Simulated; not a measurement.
## A computed series for SnClF: response to strain

Base system: SnClF (space group Pnma, No. 62; a = 6.139 Å, b = 4.287 Å, c = 10.008 Å). Axes: x, y, z lie along a, b, c of the conventional cell.

Strains are applied to the cell and any free atomic positions relax.

Computed with PBEsol (PAW; 420 eV plane waves; scalar-relativistic without spin-orbit coupling), earlier PAW set.

Candidates:
(a) tensor shear ε_xz = −1.15 %
(b) uniaxial strain ε_yy = +2.80 %
(c) strain tensor (xx, yy, zz, yz, xz, xy) = (+1.76, +1.44, +0.23, +0.67, +0.14, −0.47) %

Notes on the quantities. energy relative to the base: free energy F.

Problem. Order them by energy relative to the base, highest first.

Solution. (b) uniaxial strain ε_yy = +2.80 % (+3.1 meV/atom), (c) strain tensor (xx, yy, zz, yz, xz, xy) = (+1.76, +1.44, +0.23, +0.67, +0.14, −0.47) % (+2.2 meV/atom), (a) tensor shear ε_xz = −1.15 % (+0.2 meV/atom)

No phonon test of stability was made.
